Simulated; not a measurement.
Base system: BeRh in the CsCl type structure (space group Pm-3m, No. 221; a cell from a computed database, its experimental status unchecked; relaxed with 0.1 eV smearing).

```
CELL_PARAMETERS angstrom
      2.75342     0.00000     0.00000
      0.00000     2.75342     0.00000
      0.00000     0.00000     2.75342
ATOMIC_POSITIONS crystal
  Be 0.00000 0.00000 0.00000
  Rh 0.50000 0.50000 0.50000
```

Cartesian axes are those of the cell as printed.

Method: PBEsol (PAW, without spin-orbit coupling).

Before the change:

```
Quantity                        Result
-----------------------------  -------
Shortest interatomic distance  2.385 Å
```

Now apply this change: uniaxial strain ε_xx = +2.11 %, all other strain components held at zero, atoms relaxed at fixed cell.

**Question.** How does this affect the energy relative to the base?

**Answer.** The energy rises by 5.6 meV/atom.

**Question.** What does the calculation give for the stress after the change?

**Answer.** The stress (xx, yy, zz, yz, xz, xy; compression positive) amounts to (-7.9, -2.7, -2.7, 0.0, 0.0, 0.0) GPa.

No phonon test of stability was made. The final runs are not spin-polarised.
